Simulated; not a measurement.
A periodic model of molten In9Ga9Zn9O41Ta2: The frame is taken from the liquid, at a set temperature of 2300 K (mean kinetic temperature of the stretch 2362 K), run with the CHGNet potential and a short-range wall. O atoms were pushed apart under 1.9 Å during the dynamics, to hinder bonds among them. The volume is set by the preparation, not predicted. It is a model cell: composition and starting density were chosen by hand, and all elements were melted together. Levels lie close to the Fermi energy in this frame, and no moments were tried. The stretch lasted under a few ps.

```xyz
70
Lattice="9.6089 0.0000 0.0000 0.0000 9.6089 0.0000 0.0000 0.0000 9.6089" Properties=species:S:1:pos:R:3 pbc="T T T"
In     4.4945     4.4156     3.0736
In     3.5964     1.7645     0.8879
In     6.8087     4.2224     0.4875
In     0.5164     5.9024     3.7029
In     5.0965     0.9809     7.8308
In     2.9023     6.2866     5.6847
In     7.8138     3.1975     3.5644
In     9.4877     6.5429     0.4595
In     3.6128     7.2321     1.9905
Ga     9.0967     7.9676     6.9758
Ga     2.7598     4.9541     0.3070
Ga     7.1400     7.1864     2.5225
Ga     4.2452     4.2412     7.6347
Ga     4.2088     2.4620     5.2324
Ga     8.7784     4.0003     7.6119
Ga     8.7345     0.7482     2.0768
Ga     7.1237     5.7604     5.9566
Ga     8.6677     1.2166     6.4995
Zn     6.5466     0.7709     0.8820
Zn     0.7470     0.5805     9.1714
Zn     5.3033     0.1110     3.5571
Zn     1.0067     2.9050     4.5916
Zn     0.3918     3.0454     1.0168
Zn     1.5483     2.1480     7.5556
Zn     5.4312     8.2489     5.4601
Zn     7.7509     9.1058     4.5064
Zn     2.4332     8.3063     7.6892
O      1.0547     0.3386     1.9276
O      0.7567     3.9300     6.2372
O      2.4957     5.8457     3.8582
O      5.6660     8.1018     2.1804
O      8.9660     7.1201     2.4781
O      3.5954     2.3655     7.2020
O      6.8453     5.0930     2.6896
O      1.1993     5.3866     0.9892
O      7.7961     6.5951     7.3602
O      2.9948     0.2158     8.8526
O      8.3688     9.4097     0.5502
O      8.4363     2.3430     8.1579
O      8.6046     4.7801     9.3742
O      1.6037     7.7330     2.6817
O      0.6530     8.1205     8.6065
O      7.1182     0.2270     2.9873
O      4.4595     4.9806     1.0581
O      5.2370     2.8231     3.7214
O      2.7485     5.4565     8.2088
O      5.8687     4.9559     8.1907
O      5.1546     0.6729     5.7260
O      8.5667     1.4614     4.5125
O      1.5932     2.7715     9.2192
O      5.0549     2.4593     9.1821
O      6.0425     8.8549     8.7152
O      0.5180     0.1543     6.9211
O      0.2097     3.8307     2.9697
O      9.5772     7.6291     4.8574
O      2.2068     1.2939     4.4817
O      2.1843     8.1427     5.8097
O      6.4578     6.9533     4.8237
O      2.9430     3.0895     2.2401
O      3.5627     8.9298     4.0209
O      4.6318     7.0553     7.0812
O      5.0646     0.5061     1.8156
O      7.7235     2.4247     1.5215
O      4.4754     4.6387     5.8298
O      7.0646     6.5640     0.5771
O      7.4996     9.4504     6.5825
O      4.0836     7.4872     0.0224
O      7.6343     4.1515     5.8710
Ta     1.6862     9.0939     4.0695
Ta     5.6539     6.9824     8.6053
```

Computed with PBE, scalar-relativistic without spin-orbit coupling (plane waves to 420 eV, PAW). Sampling: the zone centre alone; Fermi-Dirac width 0.1 eV; no spin polarisation. One k-point is coarse where levels lie close to the Fermi energy, as here: forces can move by some tenths of an eV/Å on a denser mesh.

What static pressure (without the ions' kinetic part) does the frame have on this sampling and cutoff?

3.91 GPa

Give the forces on the atoms.


```json
[
 {"atom": "In1", "Fx": "-1.50", "Fy": "2.88", "Fz": "-1.43"},
 {"atom": "In2", "Fx": "-1.10", "Fy": "-1.32", "Fz": "0.11"},
 {"atom": "In3", "Fx": "-1.79", "Fy": "0.61", "Fz": "0.80"},
 {"atom": "In4", "Fx": "-1.68", "Fy": "-0.20", "Fz": "-1.54"},
 {"atom": "In5", "Fx": "-0.03", "Fy": "-2.62", "Fz": "-0.44"},
 {"atom": "In6", "Fx": "2.15", "Fy": "-1.80", "Fz": "3.33"},
 {"atom": "In7", "Fx": "-1.59", "Fy": "1.51", "Fz": "0.59"},
 {"atom": "In8", "Fx": "-4.13", "Fy": "5.10", "Fz": "-1.81"},
 {"atom": "In9", "Fx": "0.34", "Fy": "1.33", "Fz": "0.66"},
 {"atom": "Ga10", "Fx": "-0.25", "Fy": "1.26", "Fz": "0.00"},
 {"atom": "Ga11", "Fx": "0.01", "Fy": "-1.09", "Fz": "0.50"},
 {"atom": "Ga12", "Fx": "0.20", "Fy": "-2.71", "Fz": "-1.19"},
 {"atom": "Ga13", "Fx": "-0.78", "Fy": "-0.42", "Fz": "0.16"},
 {"atom": "Ga14", "Fx": "-0.21", "Fy": "-1.32", "Fz": "1.02"},
 {"atom": "Ga15", "Fx": "0.69", "Fy": "1.25", "Fz": "-1.59"},
 {"atom": "Ga16", "Fx": "1.87", "Fy": "-1.17", "Fz": "-0.34"},
 {"atom": "Ga17", "Fx": "-1.74", "Fy": "0.92", "Fz": "-0.67"},
 {"atom": "Ga18", "Fx": "-0.43", "Fy": "1.37", "Fz": "0.61"},
 {"atom": "Zn19", "Fx": "1.79", "Fy": "-0.92", "Fz": "-1.98"},
 {"atom": "Zn20", "Fx": "-0.61", "Fy": "-2.11", "Fz": "1.17"},
 {"atom": "Zn21", "Fx": "-1.15", "Fy": "0.62", "Fz": "0.78"},
 {"atom": "Zn22", "Fx": "0.16", "Fy": "-0.69", "Fz": "-0.40"},
 {"atom": "Zn23", "Fx": "-0.23", "Fy": "1.45", "Fz": "1.08"},
 {"atom": "Zn24", "Fx": "1.01", "Fy": "0.13", "Fz": "-3.14"},
 {"atom": "Zn25", "Fx": "-1.73", "Fy": "1.71", "Fz": "2.23"},
 {"atom": "Zn26", "Fx": "1.44", "Fy": "-0.82", "Fz": "2.49"},
 {"atom": "Zn27", "Fx": "0.29", "Fy": "0.98", "Fz": "1.66"},
 {"atom": "O28", "Fx": "-1.21", "Fy": "1.57", "Fz": "1.36"},
 {"atom": "O29", "Fx": "0.00", "Fy": "-0.63", "Fz": "1.02"},
 {"atom": "O30", "Fx": "2.70", "Fy": "-2.22", "Fz": "-1.87"},
 {"atom": "O31", "Fx": "-2.03", "Fy": "-1.74", "Fz": "1.16"},
 {"atom": "O32", "Fx": "-1.40", "Fy": "-0.21", "Fz": "-0.66"},
 {"atom": "O33", "Fx": "-0.54", "Fy": "1.78", "Fz": "-2.61"},
 {"atom": "O34", "Fx": "-0.60", "Fy": "-1.47", "Fz": "0.48"},
 {"atom": "O35", "Fx": "3.60", "Fy": "-2.67", "Fz": "2.43"},
 {"atom": "O36", "Fx": "1.10", "Fy": "1.52", "Fz": "1.15"},
 {"atom": "O37", "Fx": "-0.20", "Fy": "0.76", "Fz": "-0.18"},
 {"atom": "O38", "Fx": "-0.10", "Fy": "1.15", "Fz": "-0.47"},
 {"atom": "O39", "Fx": "0.03", "Fy": "-2.03", "Fz": "-1.55"},
 {"atom": "O40", "Fx": "1.56", "Fy": "-1.75", "Fz": "-2.01"},
 {"atom": "O41", "Fx": "1.83", "Fy": "0.74", "Fz": "-0.27"},
 {"atom": "O42", "Fx": "-0.90", "Fy": "-2.38", "Fz": "0.19"},
 {"atom": "O43", "Fx": "1.79", "Fy": "-0.15", "Fz": "-0.42"},
 {"atom": "O44", "Fx": "0.01", "Fy": "0.64", "Fz": "0.11"},
 {"atom": "O45", "Fx": "2.04", "Fy": "-3.51", "Fz": "2.36"},
 {"atom": "O46", "Fx": "1.16", "Fy": "-1.18", "Fz": "-2.18"},
 {"atom": "O47", "Fx": "0.28", "Fy": "-0.13", "Fz": "0.50"},
 {"atom": "O48", "Fx": "-0.40", "Fy": "0.36", "Fz": "-0.56"},
 {"atom": "O49", "Fx": "1.50", "Fy": "0.83", "Fz": "1.43"},
 {"atom": "O50", "Fx": "0.33", "Fy": "0.21", "Fz": "2.45"},
 {"atom": "O51", "Fx": "1.72", "Fy": "1.50", "Fz": "1.33"},
 {"atom": "O52", "Fx": "0.11", "Fy": "0.36", "Fz": "-0.66"},
 {"atom": "O53", "Fx": "0.45", "Fy": "2.14", "Fz": "-0.44"},
 {"atom": "O54", "Fx": "-0.52", "Fy": "-0.22", "Fz": "1.03"},
 {"atom": "O55", "Fx": "-0.99", "Fy": "1.62", "Fz": "1.82"},
 {"atom": "O56", "Fx": "-0.67", "Fy": "1.66", "Fz": "0.72"},
 {"atom": "O57", "Fx": "0.03", "Fy": "0.10", "Fz": "1.02"},
 {"atom": "O58", "Fx": "0.80", "Fy": "-0.19", "Fz": "-2.19"},
 {"atom": "O59", "Fx": "-0.64", "Fy": "0.80", "Fz": "-0.06"},
 {"atom": "O60", "Fx": "0.62", "Fy": "-1.18", "Fz": "-1.28"},
 {"atom": "O61", "Fx": "-0.91", "Fy": "1.04", "Fz": "-3.28"},
 {"atom": "O62", "Fx": "-3.91", "Fy": "2.38", "Fz": "-2.16"},
 {"atom": "O63", "Fx": "0.55", "Fy": "0.41", "Fz": "0.06"},
 {"atom": "O64", "Fx": "-1.04", "Fy": "-0.58", "Fz": "-1.42"},
 {"atom": "O65", "Fx": "-0.90", "Fy": "0.39", "Fz": "-1.29"},
 {"atom": "O66", "Fx": "0.39", "Fy": "-2.15", "Fz": "-1.18"},
 {"atom": "O67", "Fx": "-0.02", "Fy": "-1.22", "Fz": "-0.63"},
 {"atom": "O68", "Fx": "1.17", "Fy": "-2.65", "Fz": "-0.27"},
 {"atom": "Ta69", "Fx": "1.12", "Fy": "-0.16", "Fz": "-0.27"},
 {"atom": "Ta70", "Fx": "1.10", "Fy": "2.55", "Fz": "4.64"}
]
```
(forces in eV/Å)
